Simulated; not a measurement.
C vacancy + N on the C site + 1 H (diamond host)

Level of theory: PBE, PAW (plane waves to 420 eV). The supercell holds 64 host sites (2×2×2 repeats of the unit cell), with a 2×2×2 shifted k-point sampling for the final energies. Sites at the start: the C site; C 1.55 Å away; 1 H on the vacancy's neighbours. Energies of charged states are corrected for periodic images (point charge plus alignment at distant sites). Dielectric constants: PBE linear response of the host. Host gap at this level: 4.13 eV. A cell of this size leaves errors of a few tenths of an eV. The semilocal functional narrows the gap, so deep levels can fall outside it. Spin–orbit coupling is left out. Each state is the lowest found from its start.

Formation energies E_f are given with the Fermi level at the valence-band maximum. Chemical conditions: impurity bounded by its compound with the host (Δμ(C) = 0.14 eV, Δμ(N) = 0.00 eV, Δμ(H) = -0.35 eV, bounded by CH4 molecule; N taken from its element, since no compound that bounds it was computed at this level; only phases computed here count, gases as isolated molecules at 0 K). Reference phases: C: graphite, H: H2 molecule in a box, N: N2 molecule in a box.

```tsv
charge	moment (μB)	largest move off a lattice site (Å)	image correction with alignment (eV)	E_f, impurity bounded by its compound with the host (eV)
0†	not spin-polarised	0.14	0.00	5.32
−1†	quenched	0.14	0.66	–
```

† Not settled in this cell, so no level is given: charge 0: no spin-polarised start tried; charge −1: a level filled in part.

Starting moments that weren't kept: charge −1 began with 1 μB and ended with 0.0.
